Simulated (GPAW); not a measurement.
## Short convergence ladders for BN (P3m1, 4 atoms in the cell)

```yaml
crystal:
  lattice:
    - [1.24574, -2.15768, 0.00000]
    - [1.24574, 2.15768, 0.00000]
    - [0.00000, 0.00000, 6.62670]
  atoms:
    - { symbol: B, position: [0.33333, 0.66667, 0.25755] }
    - { symbol: B, position: [0.66667, 0.33333, 0.75000] }
    - { symbol: N, position: [0.66667, 0.33333, 0.25000] }
    - { symbol: N, position: [0.33333, 0.66667, 0.75000] }
```

Base method: PBE, LCAO dzp, GPAW PAW datasets PBE (gpaw-data 1.0.1) in GPAW 25.7.0.

Base settings: mode = lcao; h = 0.18 Å; basis = dzp; xc = PBE; kpts = 5 5 2; mesh shift (steps) = 0 0 0; occupations.name = fermi-dirac; occupations.width = 0.01 eV; convergence.density = 1e-05 e/electron; convergence.energy = 1e-05 eV/electron.

Core times come from one kind of shared machine, to one figure; runs under 30 s give none.

**The k-point mesh**

The second cell is the first with its lattice scaled by 0.98.

Only quantities that move along the ladder and can be compared are tabulated.

| kpts | free energy less the last step's (meV/atom) | energy of the compressed cell less the first (meV/atom) | largest difference of a force vector from the last step's (eV/Å) | core time / last (rough) |
|---|---|---|---|---|
| 3 3 1 | 78.83 | 47.44 | 0.045 | 0.08 |
| 5 5 2 | 4.54 | 45.73 | 0.001 | 0.2 |
| 6 6 2 | 0.58 | 45.54 | 0.001 | 0.3 |
| 8 8 3 | 0.09 | 45.44 | 0.000 | 0.4 |
| 10 10 3 | 0.02 | 45.45 | 0.000 | 0.6 |
| 11 11 4 | 0.00 | 45.44 | 0.000 | 1 |

Coarsest kpts that holds the energy of the compressed cell less the first within 0.5 meV/atom of the last step, with all finer ones: 5 5 2, at about 0.2 of the last step's time; the step before is off by 2.0 meV/atom.

Coarsest kpts that holds the free energy within 0.5 meV/atom of the last step, with all finer ones: 8 8 3, at about 0.4 of the last step's time; the step before is off by 0.58 meV/atom.

Coarsest kpts that holds the forces within 0.02 eV/Å of the last step, with all finer ones: 5 5 2, at about 0.2 of the last step's time; the step before is off by 0.045 eV/Å.

The energy difference between the two cells stays within 1 meV/atom of the last step's from 5 5 2 on, the total only from 6 6 2 on: much of the error is common to both cells and cancels.

**The width of Fermi-Dirac smearing**

The mesh stays at the base's, so the ladder's end is converged at best in this setting alone.

BN is a wide-gap insulator, so narrow widths leave its bands fully filled or empty and need no finer mesh, unlike in a metal.

Only quantities that move along the ladder and can be compared are tabulated; pressure and forces are left out.

```csv
occupations.width,free energy less the last step's (meV/atom),energy extrapolated to zero width less the last step's (meV/atom),core time / last (rough)
1 eV,-56.51,60.57,1
0.5 eV,-1.62,3.54,1.0
0.2 eV,0.00,0.00,1.0
0.02 eV,0.00,0.00,1
```

Widest occupations.width that holds the free energy within 1 meV/atom of the last step, with all finer ones: 0.2 eV; the step before is off by 1.6 meV/atom.

Widest occupations.width that holds the energy extrapolated to zero width within 1 meV/atom of the last step, with all finer ones: 0.2 eV; the step before is off by 3.5 meV/atom.

**The setting conv density**

Moved along: convergence.energy, convergence.eigenstates.

The mesh stays at the base's, so the ladder's end is converged at best in this setting alone.

Only quantities that move along the ladder and can be compared are tabulated.

| convergence.density | largest difference of a force vector from the last step's (eV/Å) | core time / last (rough) |
|---|---|---|
| 0.01 e/electron | 0.414 | 0.2 |
| 0.001 e/electron | 0.031 | 0.3 |
| 0.0001 e/electron | 0.007 | 0.3 |
| 1e-05 e/electron | 0.000 | 0.5 |
| 1e-07 e/electron | 0.000 | 1 |

Coarsest convergence.density that holds the forces within 0.01 eV/Å of the last step, with all finer ones: 0.0001 e/electron, at about 0.3 of the last step's time; the step before is off by 0.031 eV/Å.

On the base run: the starting cell has typed, rounded lattice constants, without a prior relaxation at this level. Its lattice was rescaled by up to half a per cent. One atom was moved a little off its site on purpose. Values carry the incompleteness of an atom-centred basis. A gap is left out here, as mesh or smearing make it unsure.
